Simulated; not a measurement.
TlBr, alloy series

Base system: TlBr in the CsCl type structure (space group Pm-3m, No. 221; a = 4.053 Å).

The other end (x = 1) is SbBr in the CsCl type structure (space group Pm-3m, No. 221; a hypothetical phase, not in the database extracts checked): 27.03 Å³/atom, gap zero; this end may not be an ambient phase.

Sb replaces a fraction x of Tl; each row is one arrangement (x, atoms in the cell, starting space group or random), fully relaxed.

The values are results of PBE/PAW, no spin-orbit coupling, earlier PAW set, not measurements.

Notes on the quantities. mixing energy: to 0.01 eV only: unlike meshes or grids; against an end that may be hypothetical; deviation of the volume from the linear: Vegard-type) interpolation.

```json
[
 {"case": "base", "mixing energy": "–", "deviation of the volume from the linear": "–", "shortest interatomic distance": "6.633 bohr"},
 {"case": "x(Sb) = 0.5, 8 atoms, Pmma", "mixing energy": "-0.14 eV/atom", "deviation of the volume from the linear": "___", "shortest interatomic distance": "5.534 bohr"},
 {"case": "x(Sb) = 0.5, 8 atoms, R-3m", "mixing energy": "-0.15 eV/atom", "deviation of the volume from the linear": "+16.2 %", "shortest interatomic distance": "5.042 bohr"},
 {"case": "x(Sb) = 0.667, 6 atoms, P-3m1", "mixing energy": "-0.22 eV/atom", "deviation of the volume from the linear": "+17.9 %", "shortest interatomic distance": "5.029 bohr"},
 {"case": "x(Sb) = 0.75, 8 atoms, P4/mmm", "mixing energy": "-0.04 eV/atom", "deviation of the volume from the linear": "___", "shortest interatomic distance": "5.719 bohr"},
 {"case": "x(Sb) = 0.75, 8 atoms, I4/mmm", "mixing energy": "-0.18 eV/atom", "deviation of the volume from the linear": "___", "shortest interatomic distance": "5.437 bohr"}
]
```

### Question
What belongs in the blanks?

### Answer

- x(Sb) = 0.5, 8 atoms, Pmma, deviation of the volume from the linear: +33.3 %
- x(Sb) = 0.75, 8 atoms, P4/mmm, deviation of the volume from the linear: +8.5 %
- x(Sb) = 0.75, 8 atoms, I4/mmm, deviation of the volume from the linear: +23.3 %

Each cell is one ordered arrangement of few atoms, which overstates ordering effects compared with a random alloy. Spin-orbit coupling, missing from the scalar runs, can matter with Sb and Tl. No phonon test of stability was made. All final runs are without spin polarisation. Under x(Sb) = 0.5, 8 atoms, Pmma the cell changed shape so far that it is another structure. The zero or small gap of TlSbBr2 can change with the level of theory.
